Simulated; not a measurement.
## Defect calculation: Mo vacancy + H interstitial + H interstitial in bcc Mo

Computed with PBE, PAW (plane waves to 420 eV). Cell and caveats: 54-site cell; 4×4×4 shifted k-points; start: the Mo site; off centre in the vacancy; off centre in the vacancy; finite-size errors of tenths of an eV; the relaxation kept the symmetry of the starting site; relaxed from one start, so a lower configuration may exist.

Neighbours after relaxation, in Å: of the emptied site: H 1.26, H 1.26; of the H atom: Mo 1.90, Mo 2.25, Mo 2.25, Mo 2.25, Mo 2.25, H 2.51; of the H atom: Mo 1.90, Mo 2.25, Mo 2.25, Mo 2.25, Mo 2.25, H 2.51.

Formation energies E_f are those of the neutral cell. Chemical conditions: host crystal and elements as references (Δμ(Mo) = 0.00 eV, Δμ(H) = 0.00 eV; H taken from its element, since no compound that bounds it was computed at this level; only phases computed here count, gases as isolated molecules at 0 K). Reference phases: H: H2 molecule in a box, Mo: bcc Mo.

```tsv
charge	moment (μB)	point group	largest move off a lattice site (Å)	E_f, host crystal and elements as references (eV)
0	not spin-polarised	D4h	0.02	2.12
```

Point groups are those of the whole cell at tolerances of 0.03 and 0.1 Å ("near" where only the looser one holds); none is given for unsettled states.
